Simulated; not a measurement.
Functionals compared on the clean (0001) surface of hcp Os in a 2x2 cell, in the program (plane waves, PAW). The structure was relaxed with PBE; the other rows are single points on it. Cutoff 420 eV (500 eV for r2SCAN).

Slab: 16 atoms, 6.4 Å thick at the start (thin: gaps and levels are the slab's own); k 6x6x1, smearing 0.1 eV, dipole-corrected; 8 atoms held, the rest relaxed; start symmetry kept, larger cells not searched; no spin, no spin-orbit, no U. These notes are the PBE run's.

```json
[
 {"functional": "PBE", "work function of the top face (eV)": "5.32", "rough cost of the single point": "–"},
 {"functional": "RPBE", "work function of the top face (eV)": "5.17", "rough cost of the single point": "around 40 core-seconds (rough)"},
 {"functional": "r2SCAN", "work function of the top face (eV)": "?", "rough cost of the single point": "about 100 core-seconds (a rough figure)"}
]
```

Problem. Complete the blanks.

Solution. 
- r2SCAN, work function of the top face (eV): 5.36

The program is a code for electronic structure.
